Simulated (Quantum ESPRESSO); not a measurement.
## Quantum ESPRESSO run on MgTi2 (P-62m, 6 atoms in the cell): self-consistent single point

Computed with LDA (PZ), GBRV 1.5 ultrasoft (LDA) pseudopotentials (plane waves; Quantum ESPRESSO 7.5).

Input:

```fortran
&control
 calculation = 'scf'
 prefix = 'scf'
 outdir = './work'
 pseudo_dir = './'
 tprnfor = .true.
 tstress = .true.
/
&system
 ibrav = 4
 celldm(1) = 9.720542863
 celldm(3) = 0.95099044254
 nat = 6
 ntyp = 2
 ecutwfc = 50
 ecutrho = 400
 occupations = 'smearing'
 smearing = 'gauss'
 degauss = 0.0036749
/
&electrons
 conv_thr = 1.0e-11
/
ATOMIC_SPECIES
Mg    24.3050  mg_lda_v1.4.uspp.F.UPF
Ti    47.8670  ti_lda_v1.4.uspp.F.UPF
ATOMIC_POSITIONS angstrom
Mg    2.571944880    1.484913069    0.000000000
Mg    0.000000000    2.969826138    0.000000000
Ti   -0.813068935    1.408276706    2.445895000
Ti    1.626137870    0.000000000    2.445895000
Ti    1.758875945    3.046462502    2.445895000
Ti    0.000000000    0.000000000    0.000000000
K_POINTS automatic
6 6 6  0 0 0
```

Log, with long lists cut:

```
     G-vector sticks info
     --------------------
     sticks:   dense  smooth     PW     G-vecs:    dense   smooth      PW
     Sum        2587    1285    379               102173    36053    5645

     bravais-lattice index     =            4
     lattice parameter (alat)  =       9.7205  a.u.
     unit-cell volume          =     756.4467 (a.u.)^3
     number of atoms/cell      =            6
     number of atomic types    =            2
     number of electrons       =        68.00
     number of Kohn-Sham states=           41
     kinetic-energy cutoff     =      50.0000  Ry
     charge density cutoff     =     400.0000  Ry
     scf convergence threshold =      1.0E-11
     mixing beta               =       0.7000
     number of iterations used =            8  plain     mixing
     Exchange-correlation=  SLA  PZ   NOGX NOGC
                           (   1   1   0   0   0   0   0)

     crystal axes: (cart. coord. in units of alat)
               a(1) = (   1.000000   0.000000   0.000000 )
               a(2) = (  -0.500000   0.866025   0.000000 )
               a(3) = (   0.000000   0.000000   0.950990 )

     reciprocal axes: (cart. coord. in units 2 pi/alat)
               b(1) = (  1.000000  0.577350 -0.000000 )
               b(2) = (  0.000000  1.154701  0.000000 )
               b(3) = (  0.000000 -0.000000  1.051535 )

     ./mg_lda_v1.4.uspp.F.UPF
     Pseudo is Ultrasoft, Zval = 10.0
     Using radial grid of  821 points,  7 beta functions with:
     Q(r) pseudized with  8 coefficients,  rinner =    1.200   1.200   1.200
                                                       1.200   1.200

     ./ti_lda_v1.4.uspp.F.UPF
     Pseudo is Ultrasoft + core correction, Zval = 12.0
     Using radial grid of  851 points,  6 beta functions with:
     Q(r) pseudized with  6 coefficients,  rinner =    1.000   1.000   1.000
                                                       1.000   1.000

     atomic species   valence    mass     pseudopotential
     Mg               10.00    24.30500     Mg( 1.00)
     Ti               12.00    47.86700     Ti( 1.00)

     12 Sym. Ops. (no inversion) found

   Cartesian axes

     site n.     atom                  positions (alat units)
         1        Mg     tau(   1) = (   0.5000000   0.2886751   0.0000000  )
         2        Mg     tau(   2) = (   0.0000000   0.5773503   0.0000000  )
         3        Ti     tau(   3) = (  -0.1580650   0.2737766   0.4754952  )
         4        Ti     tau(   4) = (   0.3161300   0.0000000   0.4754952  )
         5        Ti     tau(   5) = (   0.3419350   0.5922488   0.4754952  )
         6        Ti     tau(   6) = (   0.0000000   0.0000000   0.0000000  )

     number of k points=    28  Gaussian smearing, width (Ry)=  0.0037
                       cart. coord. in units 2pi/alat
        k(    1) = (   0.0000000   0.0000000   0.0000000), wk =   0.0092593
        k(    2) = (   0.0000000   0.0000000   0.1752559), wk =   0.0185185
        k(    3) = (   0.0000000   0.0000000   0.3505118), wk =   0.0185185
   [... 25 lines left out ...]

     Dense  grid:   102173 G-vectors     FFT dimensions: (  64,  64,  60)

     Smooth grid:    36053 G-vectors     FFT dimensions: (  45,  45,  45)

     Initial potential from superposition of free atoms

     starting charge      63.3994, renormalised to      68.0000

     negative rho (up, down):  2.910E-03 0.000E+00

     Self-consistent Calculation

     iteration #  1     ecut=    50.00 Ry     beta= 0.70
     Davidson diagonalization with overlap
     ethr =  1.00E-02,  avg # of iterations =  4.6

     negative rho (up, down):  2.313E-03 0.000E+00

     total energy              =    -725.46621297 Ry
     estimated scf accuracy    <       3.70499151 Ry

     iteration #  2     ecut=    50.00 Ry     beta= 0.70
     Davidson diagonalization with overlap
     ethr =  5.45E-03,  avg # of iterations =  5.3

     negative rho (up, down):  2.261E-03 0.000E+00

     total energy              =    -722.12828899 Ry
     estimated scf accuracy    <      36.70581819 Ry

     iteration #  3     ecut=    50.00 Ry     beta= 0.70
     Davidson diagonalization with overlap
     ethr =  5.45E-03,  avg # of iterations =  5.9

     negative rho (up, down):  1.437E-03 0.000E+00

     total energy              =    -726.74863365 Ry
     estimated scf accuracy    <       4.99926353 Ry

   [... 14 blocks of this kind left out ...]

     iteration # 18     ecut=    50.00 Ry     beta= 0.70
     Davidson diagonalization with overlap
     ethr =  4.94E-13,  avg # of iterations =  5.0

     negative rho (up, down):  1.506E-03 0.000E+00

     total energy              =    -726.96542391 Ry
     estimated scf accuracy    <          3.8E-11 Ry

     iteration # 19     ecut=    50.00 Ry     beta= 0.70
     Davidson diagonalization with overlap
     ethr =  1.00E-13,  avg # of iterations =  2.9

     negative rho (up, down):  1.506E-03 0.000E+00

     End of self-consistent calculation

          k = 0.0000 0.0000 0.0000 (  4497 PWs)   bands (ev):

   -64.1611 -64.1566 -46.1500 -46.0839 -46.0415 -46.0415 -31.6230 -31.6230
   -31.5973 -31.5966 -31.5966 -31.5911 -22.8441 -22.7838 -22.7838 -22.7622
   -22.6970 -22.6970 -22.6887 -22.6377 -22.6377 -22.4440 -22.3892 -22.3892
     3.6482   7.8586   8.6303   8.6303   9.2094   9.3648   9.4295   9.4295
     9.6585   9.7020   9.7020  10.1535  10.3102  11.0809  11.0809  11.7068
    11.7068

          k = 0.0000 0.0000 0.1753 (  4491 PWs)   bands (ev):

   -64.1611 -64.1566 -46.1457 -46.0882 -46.0415 -46.0415 -31.6231 -31.6231
   -31.5972 -31.5966 -31.5966 -31.5912 -22.8428 -22.7866 -22.7866 -22.7524
   -22.7161 -22.7161 -22.6885 -22.6151 -22.6151 -22.4559 -22.3898 -22.3898
     3.8414   7.4269   8.6610   8.6610   9.1078   9.4075   9.4488   9.4488
     9.7223   9.8306   9.8306  10.1137  10.2114  11.0247  11.0247  11.2855
    11.2855

   [... 26 blocks of this kind left out ...]

     the Fermi energy is    10.0268 ev

!    total energy              =    -726.96542391 Ry
     estimated scf accuracy    <          7.6E-12 Ry
     smearing contrib. (-TS)   =      -0.00129075 Ry
     internal energy E=F+TS    =    -726.96413316 Ry

     The total energy is F=E-TS. E is the sum of the following terms:
     one-electron contribution =    -376.39855299 Ry
     hartree contribution      =     197.89089989 Ry
     xc contribution           =    -104.14020079 Ry
     ewald contribution        =    -444.31627928 Ry

     convergence has been achieved in  19 iterations

     negative rho (up, down):  1.506E-03 0.000E+00

     Forces acting on atoms (cartesian axes, Ry/au):

     atom    1 type  1   force =     0.00000000   -0.00000000    0.00000000
     atom    2 type  1   force =     0.00000000    0.00000000    0.00000000
     atom    3 type  2   force =     0.00350149   -0.00606476   -0.00000000
     atom    4 type  2   force =    -0.00700298    0.00000000    0.00000000
     atom    5 type  2   force =     0.00350149    0.00606476   -0.00000000
     atom    6 type  2   force =     0.00000000    0.00000000    0.00000000

     Total force =     0.012130     Total SCF correction =     0.000003

     negative rho (up, down):  1.506E-03 0.000E+00
          total   stress  (Ry/bohr**3)                   (kbar)     P=      -59.52
  -0.00040676   0.00000000   0.00000000          -59.84        0.00        0.00
   0.00000000  -0.00040676   0.00000000            0.00      -59.84        0.00
   0.00000000  -0.00000000  -0.00040031            0.00       -0.00      -58.89

   JOB DONE.
```

The run converged in 19 iterations.

The starting cell comes from a database of computed structures (which also holds hypothetical and non-ambient phases and stackings), without a prior relaxation at this level. Spin polarisation is off. With a pressure of about -6 GPa the cell is away from its equilibrium volume at this level.

Cost on one core of a shared machine: roughly 2 min.
